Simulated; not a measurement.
# A constructed model of the (111)A surface of zinc-blende InSb (in the relaxation 2 In–In bonds formed), In-terminated, 2x2 In adatom started at T1 (bottom of the slab: 3 H on 4 bottom sites)

These are PBE (plane waves to 420 eV, PAW) values and carry that method's errors.

Slab: 36 atoms, 17.2 Å thick at the start with caps and adatoms; k 3x3x1, smearing 0.025 eV, dipole-corrected; 8 atoms held, the rest relaxed; start symmetry kept, larger cells not searched; no spin (no spin-polarised run to compare, though such a face may carry moments), no spin-orbit, no U. The adatom left the T1 site (on top of an In atom) and moved 3.3 Å to a hollow between three surface In atoms, so the values below are not those of a T1 adatom. The slab shows no gap over 0.04 eV on its mesh. In PBE it is, or lies within 0.01 eV a 1x1 cell of, the lowest of the 3 structures of its composition computed so far; subsurface sites and larger cells were not tried.

The work function of the top face comes out as 3.92 eV. The energy released by relaxation comes out as 1.98 eV and the cost is around 3 core-hours (rough).
